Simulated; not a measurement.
diamond-type Ge, (001) cell, strained to Ge +2.0% (held in plane at the lattice of Ge strained by +2 %): strain +2.09 and +2.09 % in plane, -1.58 % along the normal after relaxing.

```xyz
4
Lattice="4.1592 0.0000 0.0000 0.0000 4.1592 0.0000 0.0000 0.0000 5.6701" Properties=species:S:1:pos:R:3 pbc="T T T"
Ge     0.0000     0.0000     0.0000
Ge     2.0796     0.0000     1.4175
Ge     2.0796     2.0796     2.8351
Ge     0.0000     2.0796     4.2526
```

Levels used, each named beside its values: PBE (plane waves to 420 eV, PAW); r2SCAN (plane waves to 500 eV, PAW); PBE with spin-orbit coupling (plane waves to 420 eV, PAW); HSE06 (plane waves to 420 eV, PAW); HSE06 with spin-orbit coupling (plane waves to 420 eV, PAW). Geometries and values that name no level are of the first. Values not marked SOC have no spin–orbit coupling; PBE gaps are too small against experiment. Its k-point mesh 8×8×6, Fermi–Dirac width 0.01 eV. HSE06 ran on meshes of its own (5×5×4, 4×4×3); its edges and gaps are taken over the mesh and over extra points off it, mostly where PBE has its edges.

All levels ran on one geometry.

| level | mesh | gap (eV) | valence edge over the mean potential (eV) | conduction edge (eV) |
|---|---|---|---|---|
| PBE | 8×8×6 | closed, bands overlapping by 0.2 | – | – |
| r2SCAN | 8×8×6 | under 0.05 | – | – |
| HSE06 | 5×5×4 | ? | – | – |
| PBE+SOC | 8×8×6 | closed, bands overlapping by 0.2 | – | – |
| HSE06+SOC | 4×4×3 | ? | – | – |

Problem. Fill in the missing entries.

Solution. 
- HSE06, gap (eV): under 0.05
- HSE06+SOC, gap (eV): 0.07
